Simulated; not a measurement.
## Ga2O3, element substitutions

Take Ga₂O₃ in the corundum structure (space group R-3c, No. 167; a = 4.9845 Å, c = 13.4410 Å (hexagonal axes)) as the base.

Each row replaces one element on all its sites; cell and atoms are relaxed.

All numbers come from r2SCAN, no spin-orbit coupling, earlier PAW set.

```csv
case,shortest interatomic distance,space group,density
base,1.925 Å,R-3c (No. 167),6.46 g/cm³
O → C,2.027 Å,R-3c (No. 167),5.21 g/cm³
Ga → Ag,2.132 Å,R-3c (No. 167),7.07 g/cm³
O → F,1.988 Å,R-3m (No. 166),4.54 g/cm³
```

Whether these cells are dynamically stable was not tested. As relaxed here, Ga2C3, Ag2O3 and Ga2F3 are hypothetical phases, not in the database extracts checked. No Hubbard U is applied, and correlation can decide whether such a compound is a metal. All final runs are without spin polarisation. An odd electron count without spin: Ga2F3. Ga2C3 kept its space group but changed shape markedly on relaxing and may have left the parent's structure type. Ga2F3 did leave it: its symmetry changed to R-3m, and each Ga has only three near F neighbours.
